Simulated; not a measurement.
Defect: interstitial Rb in RbBr (Fm-3m), charge state +1. These are PBE, PAW (plane waves to 420 eV) values and carry that method's errors.

Settings: 64 host sites, the relaxed PBE lattice, the Γ point alone, smearing 0.01 eV, spin-restricted, no image-charge correction. No zero-point or tunnelling terms. The charge state is imposed; whether it is stable for some Fermi level was not computed. Sites that were not tried may lie lower.

Barriers: single points on a 2×2×2 k-point mesh shifted by half a step at the bands' geometries.

The step: a direct hop of the interstitial Rb from one void to the next, with the host atoms relaxing around it; the atom moves 3.49 Å along (0.00, 0.00, -0.50) of the unit cell; the moving atom starts with neighbours 4 Br at 3.14; 4 Rb at 3.56 Å and ends with 4 Br at 3.14; 4 Rb at 3.56 Å.

Problem. Predict the migration barrier of this step from PBE, PAW.

Solution. 0.48 eV, the same both ways. At the saddle the moving atom has neighbours 2 Br at 3.05; Rb at 3.34, Rb at 3.36 Å. The saddle point's order was not checked, and it lies on a symmetry element of the cell, where a band can be held.
